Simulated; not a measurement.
Results of Hartree–Fock (PAW) for cubic perovskite BaHfO₃.

Run with plane-wave cutoff 460 eV, 6×6×6 k mesh, Fermi–Dirac smearing 0.01 eV, scalar-relativistic PAW data made under PBE.

The cell is scaled about its equilibrium volume:

| V (Å³/atom) | P (GPa) | direct gap at Γ (eV) | smallest gap on the k mesh (eV) |
|---|---|---|---|
| 14.299 | 9.30 | 13.997 | 13.773 |
| 14.586 | 5.25 | 13.954 | 13.711 |
| 15.052 | -0.53 | 13.878 | 13.609 |
| 15.428 | -4.55 | 13.811 | 13.526 |
| 15.804 | -8.09 | 13.740 | 13.442 |

The fundamental gap (13.62 eV at the equilibrium volume, on the SCF mesh) lies elsewhere than Γ–Γ.

Note: the relaxation could not lower the start's symmetry, so the cell can be a saddle point above a distorted one.

Spin–orbit coupling is not included.
